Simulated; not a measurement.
Short convergence ladders for CoGe (R3, 8 atoms in the cell)

```
CoGe
1.0
    4.59321     0.00000     0.00000
    0.00000     4.59321     0.00000
    0.00000     0.00000     4.59321
Co Ge
4 4
Direct
  0.14311   0.14311   0.14311
  0.36317   0.86317   0.63683
  0.63683   0.36317   0.86317
  0.86317   0.63683   0.36317
  0.83981   0.83981   0.83981
  0.66019   0.16019   0.33981
  0.33981   0.66019   0.16019
  0.16019   0.33981   0.66019
```

Base method: PBEsol, default PAW files made with PBE (plane waves).

Base settings: basis.ecutwfc = 30.9 Ry; kpoints.mp_grid.grid = 6 6 6; hamiltonian.xc = pbesol; hamiltonian.pseudopotentials = {kind: paw} (the program's default PAW files); scf.occupations.method = fermi_dirac; scf.occupations.width = 0.0073 Ry.

The count of work is k-points × plane waves × bands × iterations; it is no time. 

**The k-point mesh**

The second cell is the first with its lattice scaled by 0.98.

Only quantities that move along the ladder and can be compared are tabulated.

```csv
kpoints.mp_grid.grid,free energy less the last step's (meV/atom),energy of the compressed cell less the first (meV/atom),pressure (GPa),largest difference of a force vector from the last step's (eV/Å),count of work / last
1 1 1,473.82,32.55,1.09,1.425,0.0038
2 2 2,4.80,19.03,-1.94,0.061,0.014
3 3 3,-7.52,14.04,-2.97,0.010,0.018
5 5 5,-0.08,13.87,-3.02,0.002,0.078
6 6 6,0.14,13.88,-3.01,0.001,0.14
8 8 8,0.02,13.93,-3.01,0.000,0.31
12 12 12,0.00,13.91,-3.01,0.000,1.0
```

Coarsest kpoints.mp_grid.grid that holds the forces within 0.005 eV/Å of the last step, with all finer ones: 5 5 5, at 0.078 of the last step's count of work; the step before is off by 0.010 eV/Å.

Coarsest kpoints.mp_grid.grid that holds the pressure within 0.2 GPa of the last step, with all finer ones: 3 3 3, at 0.018 of the last step's count of work; the step before is off by 1.1 GPa.

Coarsest kpoints.mp_grid.grid that holds the energy of the compressed cell less the first within 2 meV/atom of the last step, with all finer ones: 3 3 3, at 0.018 of the last step's count of work; the step before is off by 5.1 meV/atom.

The energy difference between the two cells stays within 1 meV/atom of the last step's from 3 3 3 on, the total only from 5 5 5 on: much of the error is common to both cells and cancels.

**The k-point mesh at a smearing width of 0.02 eV**

In this ladder: scf.occupations.width = 0.0015 Ry.

Only quantities that move along the ladder and can be compared are tabulated.

```tsv
kpoints.mp_grid.grid	free energy less the last step's (meV/atom)	largest difference of a force vector from the last step's (eV/Å)
3 3 3	-7.52	0.008
4 4 4	-1.73	0.009
5 5 5	0.25	0.004
7 7 7	0.06	0.002
10 10 10	0.01	0.000
14 14 14	0.00	0.000
17 17 17	0.00	0.000
```

Coarsest kpoints.mp_grid.grid that holds the free energy within 0.5 meV/atom of the last step, with all finer ones: 5 5 5; the step before is off by 1.7 meV/atom.

Coarsest kpoints.mp_grid.grid that holds the forces within 0.005 eV/Å of the last step, with all finer ones: 5 5 5; the step before is off by 0.009 eV/Å.

**The k-point mesh at a smearing width of 0.3 eV**

In this ladder: scf.occupations.width = 0.022 Ry.

Only quantities that move along the ladder and can be compared are tabulated.

| kpoints.mp_grid.grid | free energy less the last step's (meV/atom) | pressure (GPa) | largest difference of a force vector from the last step's (eV/Å) | count of work / last |
|---|---|---|---|---|
| 3 3 3 | -6.69 | -0.73 | 0.016 | 0.013 |
| 4 4 4 | -0.30 | -0.70 | 0.005 | 0.030 |
| 5 5 5 | 0.32 | -0.67 | 0.001 | 0.050 |
| 7 7 7 | -0.01 | -0.65 | 0.000 | 0.13 |
| 14 14 14 | 0.00 | -0.66 | 0.000 | 1.0 |

Coarsest kpoints.mp_grid.grid that holds the free energy within 5 meV/atom of the last step, with all finer ones: 4 4 4, at 0.030 of the last step's count of work; the step before is off by 6.7 meV/atom.

Coarsest kpoints.mp_grid.grid that holds the forces within 0.01 eV/Å of the last step, with all finer ones: 4 4 4, at 0.030 of the last step's count of work; the step before is off by 0.016 eV/Å.

On the base run: the starting cell comes from a database of computed structures (which also holds hypothetical and non-ambient phases and stackings), without a prior relaxation at this level. Its lattice was rescaled by up to half a per cent. One atom was moved a little off its site on purpose. Spin polarisation is off. In the base run, with a pressure of about -3 GPa the cell is away from its equilibrium volume at this level. The program's pressure includes its estimate of the finite-basis (Pulay) stress.

Keys are those of the program.
